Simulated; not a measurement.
Start of a relaxation of zinc blende GaN, (110) cell, strained to BeS (GaN held in this type, which need not be the stable form; held in plane at the lattice of BeS):

```xyz
4
Lattice="3.4479 0.0000 0.0000 0.0000 4.8760 0.0000 0.0000 0.0000 3.0628" Properties=species:S:1:pos:R:3 pbc="T T T"
Ga     0.0000     0.0000     0.0000
N      1.7240     1.2190     0.0000
Ga     1.7240     2.4380     1.5314
N      0.0000     3.6570     1.5314
```

Computed with PBE (plane waves to 420 eV, PAW). Spin–orbit coupling is left out. Its k-point mesh 9×7×10, Fermi–Dirac width 0.01 eV.

Held fixed: cell quantities a, b, angles; free forces relaxed under 0.01 eV/Å.

What does it relax into, and how much energy is released?

The energy falls by 0.041 eV, and the end has space group Imm2, which the start had and the run cannot lower.

```xyz
4
Lattice="3.4479 0.0000 0.0000 0.0000 4.8760 0.0000 0.0000 0.0000 3.1305" Properties=species:S:1:pos:R:3 pbc="T T T"
Ga     0.0000     0.0140     0.0000
N      1.7240     1.2050     0.0000
Ga     1.7240     2.4520     1.5653
N      0.0000     3.6430     1.5653
```
